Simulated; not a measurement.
Start of a relaxation of Pb 7H (hccchhh) (a stacking that need not occur in nature):

```yaml
crystal:
  lattice:
    - [3.56208, 0.00000, 0.00000]
    - [-1.78104, 3.08485, 0.00000]
    - [0.00000, 0.00000, 20.35900]
  atoms:
    - { symbol: Pb, position: [0.00000, 0.00000, 0.00000] }
    - { symbol: Pb, position: [0.66667, 0.33333, 0.14286] }
    - { symbol: Pb, position: [0.33333, 0.66667, 0.28571] }
    - { symbol: Pb, position: [0.00000, 0.00000, 0.42857] }
    - { symbol: Pb, position: [0.66667, 0.33333, 0.57143] }
    - { symbol: Pb, position: [0.00000, 0.00000, 0.71429] }
    - { symbol: Pb, position: [0.66667, 0.33333, 0.85714] }
```

Level of theory: PBE (plane waves to 420 eV, PAW). No spin–orbit coupling. Its k-point mesh 21×21×3, Fermi–Dirac width 0.05 eV.

Held fixed: nothing of the cell; free forces relaxed under 0.01 eV/Å.

### Question
What does it relax into, and how much energy is released?

### Answer
The energy falls by 0.008 eV, and the end has space group P-3m1, which the start had and the run cannot lower.

```yaml
crystal:
  lattice:
    - [3.54055, 0.00000, 0.00000]
    - [-1.77028, 3.06621, 0.00000]
    - [0.00000, 0.00000, 20.62841]
  atoms:
    - { symbol: Pb, position: [0.00000, 0.00000, 0.00089] }
    - { symbol: Pb, position: [0.66667, 0.33333, 0.14365] }
    - { symbol: Pb, position: [0.33333, 0.66667, 0.28571] }
    - { symbol: Pb, position: [0.00000, 0.00000, 0.42778] }
    - { symbol: Pb, position: [0.66667, 0.33333, 0.57053] }
    - { symbol: Pb, position: [0.00000, 0.00000, 0.71435] }
    - { symbol: Pb, position: [0.66667, 0.33333, 0.85708] }
```
